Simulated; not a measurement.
ZnO under load (space group P6_3mc), r2SCAN with spin-orbit coupling, rigid bands run with an electronic-structure code. Condition of this run: hydrostatic pressure of -2.2 GPa (compression positive) (the target of the relaxation). Band gap 1.20 eV, N_c = 2.29e18 cm⁻³ and N_v = 7.87e19 cm⁻³ at 300 K, conductivity masses along x (a = (3.25, 0.00, 0.00) Å; b = (-1.62, 2.81, 0.00) Å; c = (0.00, 0.00, 5.24) Å) of 0.204 mₑ (electrons) and 1.84 mₑ (holes). Take k_BT = 0.02585 eV.

**Question.** What thermal injection velocity √(2k_BT/πm) limits a ballistic channel along the direction named?

**Answer.** 1.19e7 cm/s for electrons and 3.97e6 cm/s for holes, a ratio of √(m_h/m_e) = 3.00, for dilute carriers.

**Question.** Find the intrinsic carrier density and the intrinsic Fermi level.

**Answer.** n_i = √(N_c N_v) exp(−E_g/2k_BT) = 1.34e19 × exp(−23.21) = 1.1e9 cm⁻³. The level lies (k_BT/2) ln(N_v/N_c) = 46 meV from mid-gap (positive towards the conduction band). Each 0.1 eV added to the gap lowers n_i by a factor of 6.9.

Rigid bands with the computed gap, which r2SCAN puts far below the measured one for ZnO, so the real intrinsic density is many orders of magnitude lower; masses take one relaxation time for all states. Geometry: cell and atoms relaxed with PBEsol.
